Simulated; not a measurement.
Fe_Al in wurtzite AlN: one set of geometries, relaxed with PBE, evaluated (PAW, plane waves to 420 eV, 500 eV under r2SCAN) with PBE, r2SCAN.

Cell and caveats: 96-site cell; 2×2×2 shifted k-points; start: the Al site; charged states image-corrected; no Hubbard U; finite-size errors of tenths of an eV; flagged in the runs: a host whose relaxation on this sampling wasn't shown to rest.

```json
[
 {"quantity": "host gap (eV)", "PBE": "4.03", "r2SCAN": "4.67"},
 {"quantity": "ε(+1/0) above the VBM (eV)", "PBE": "0.48", "r2SCAN": "0.30"},
 {"quantity": "ε(0/−1) above the VBM (eV)", "PBE": "2.72", "r2SCAN": "3.08"},
 {"quantity": "largest moment on one atom at charge +1 (μB)", "PBE": "2.80", "r2SCAN": "3.06"},
 {"quantity": "neutral formation energy against fcc Al, bcc Fe, ferromagnetic (eV)", "PBE": "3.85", "r2SCAN": "3.52"},
 {"quantity": "largest moment on one atom at charge 0 (μB)", "PBE": "3.43", "r2SCAN": "3.61"},
 {"quantity": "largest moment on one atom at charge −1 (μB)", "PBE": "2.98", "r2SCAN": "3.12"}
]
```

PBE narrows the gap by 0.64 eV against r2SCAN, the highest level run, and moves the two levels in opposite directions: above the valence-band maximum, ε(+1/0) lies higher with PBE (0.48 against 0.30 eV) and ε(0/−1) lower (2.72 against 3.08 eV).

The program is a quantum-chemistry and plane-wave code.
